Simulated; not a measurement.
Consider the following.

```yaml
crystal:
  lattice:
    - [3.93545, 0.00000, 0.00000]
    - [-1.96772, 3.40820, 0.00000]
    - [0.00000, 0.00000, 6.33187]
  atoms:
    - { symbol: K, position: [0.33333, 0.66667, 0.25000] }
    - { symbol: K, position: [0.66667, 0.33333, 0.75000] }
```

Computed with PBEsol, DFPT electron-phonon coupling, linearised Boltzmann equation (plane waves, PAW, scalar-relativistic). Condition of this run: hydrostatic pressure 5 GPa (the target of the relaxation). Cell: relaxed with this functional, without spin-orbit coupling, then loaded as said.

**Question.** What phonon-limited resistivity does this give at 250 K?

**Answer.** 1.21 μΩ·cm.

**Question.** How long is the mean free path there?

**Answer.** 139 (x), 139 (y), 135 (z) nm, weighted by the current that each state carries. Wires not much wider than this gain resistivity from their walls.

A metal at this level (no band gap). Only scattering by harmonic phonons is included (no impurities, grain boundaries, electron-electron scattering or thermal expansion). Spin-orbit coupling is left out. The run warned that the eigensolver left some states short of its tolerance. Halving the electron mesh (24x24x16) moves the resistivity by up to 5 % at 250 K, the mean free path by up to 8 %. Smearing 0.20 eV; phonons on a 4x4x2 q mesh, which this run doesn't test.

K under load (space group P6_3/mmc) is not the form stable at room temperature and pressure; it is a metastable, high-pressure, high- or low-temperature or hypothetical form.
